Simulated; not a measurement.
A self-consistent single point of SnTe (I4mm, 2 atoms in the cell) with the unnamed code.

Computed with PBEsol, PAW files made with PBE (plane waves; the unnamed code).

The change in words: lattice scaled by 0.98; kpoints.mp_grid.grid: 7 7 7 → 20 20 20. Reference geometry:
```yaml
crystal:
  lattice:
    - [0.00000, 3.14420, 3.14420]
    - [3.14420, 0.00000, 3.14420]
    - [3.14420, 3.14420, 0.00000]
  atoms:
    - { symbol: Sn, position: [0.00795, 0.00795, 0.99205] }
    - { symbol: Te, position: [0.50000, 0.50000, 0.50000] }
```

Reference input (self-consistent single point, DFT, PBEsol, plane waves, PAW files made with PBE): basis.ecutwfc = 420 eV; kpoints.mp_grid.grid = 7 7 7; hamiltonian.xc = pbesol; hamiltonian.pseudopotentials = {kind: paw} (the program's default PAW files); scf.occupations.method = fermi_dirac; scf.occupations.width = 0.01 eV. This run's input differs from it in these lines:

Unnamed-code input:
```diff
@@ -2,8 +2,8 @@
   lattice:
-    - [0.000000, 3.144200, 3.144200]
-    - [3.144200, 0.000000, 3.144200]
-    - [3.144200, 3.144200, 0.000000]
+    - [0.000000, 3.081316, 3.081316]
+    - [3.081316, 0.000000, 3.081316]
+    - [3.081316, 3.081316, 0.000000]
   atoms:
-    - { symbol: Sn, position_ang: [-0.000000, -0.000000, 0.049999] }
-    - { symbol: Te, position_ang: [3.144200, 3.144200, 3.144200] }
+    - { symbol: Sn, position_ang: [0.000000, 0.000000, 0.048999] }
+    - { symbol: Te, position_ang: [3.081316, 3.081316, 3.081316] }
 basis:
@@ -12,3 +12,3 @@
   mp_grid:
-    grid: [7, 7, 7]
+    grid: [20, 20, 20]
 hamiltonian:
```

Output, abridged:

```
SCF iter   1: F=—  HF=-12851.972545 eV  |F-HF|=—  |Δ(HF+E_count)|=         —  Δρ=1.12e-2  dr2=6.29e-2  ethr=3.10e-3  ⟨swp⟩=7.6  Hψ=71154  notcnv=0
all-band conjugate gradients solve this SCF's bands
preconditioner: auto → none
SCF iter   2: F=—  HF=-12851.969818 eV  |F-HF|=—  |Δ(HF+E_count)|=   2.73e-3  Δρ=5.53e-3  dr2=1.61e-2  ethr=2.10e-4  ⟨swp⟩=2.0  Hψ=19830  notcnv=0
SCF iter   3: F=—  HF=-12851.970771 eV  |F-HF|=—  |Δ(HF+E_count)|=   9.53e-4  Δρ=4.09e-4  dr2=7.59e-5  ethr=5.36e-5  ⟨swp⟩=2.8  Hψ=19235  notcnv=0
SCF iter   4: F=—  HF=-12851.970777 eV  |F-HF|=—  |Δ(HF+E_count)|=   5.88e-6  Δρ=1.28e-4  dr2=9.38e-6  ethr=2.53e-7  ⟨swp⟩=2.5  Hψ=25270  notcnv=0
SCF iter   5: F=—  HF=-12851.970776 eV  |F-HF|=—  |Δ(HF+E_count)|=   1.33e-6  Δρ=4.02e-5  dr2=6.67e-7  ethr=3.13e-8  ⟨swp⟩=2.0  Hψ=18569  notcnv=0
SCF iter   6: F=-12851.970776 eV  HF=-12851.970776 eV  |F-HF|=1.49e-8  |Δ(HF+E_count)|=   2.25e-7  Δρ=1.13e-5  dr2=6.10e-8  ethr=3.33e-10  ⟨swp⟩=6.6  Hψ=65140  notcnv=0
SCF 1 converged in 6 iterations: F = -12851.970776 eV  dr2 = 6.10e-8
Free energy (F): -12851.970776 eV
Internal energy: -12851.970776 eV  (E = F + TS)
E sigma→0 (E₀):  -12851.970776 eV
Entropy (-TS):   -0.000000 eV (-0.000 meV/atom)
Fermi energy:    10.582732 eV
--- Forces (eV/Å), atoms counted from 1 ---
  atom   1  Sn     0.00000000     0.00000000    -0.04832219
  atom   2  Te     0.00000000     0.00000000     0.04833749
--- Stress (GPa, compression-positive) ---
        3.297478       0.000000       0.000000
        0.000000       3.297478       0.000000
        0.000000       0.000000       3.381415
  P = ⅓ Tr σ = 3.3255 GPa (33.255 kbar)
  The stress holds the Pulay correction. Without it, at fixed plane waves, as pw.x and ABINIT print it: P = 3.3044 GPa
```

The run converged in 6 iterations. Against the reference run the free energy rises by 21.3 meV/atom, the pressure goes from -0.05 to 3.33 GPa, the largest force goes from 0.008 to 0.048 eV/Å and the gap on the mesh goes from 0.677 to 0.190 eV. The two gaps don't show the effect of compression alone: SnTe's gap is narrowest at or near the L point, which the 7×7×7 mesh misses and the 20×20×20 mesh holds, so the reference gap is too wide.

The starting cell has typed, rounded lattice constants, without a prior relaxation at this level. Its lattice was rescaled by up to half a per cent. The structure is rock salt with the Sn atom moved a little off its site on purpose, which lowers the symmetry to I4mm. For this run, on top of that: lattice scaled by 0.98. Spin-orbit coupling is off. With a pressure of about 3 GPa the cell is away from its equilibrium volume at this level. The unnamed code's pressure includes its estimate of the finite-basis (Pulay) stress.

Cost on one core of a shared machine: roughly 40 s.
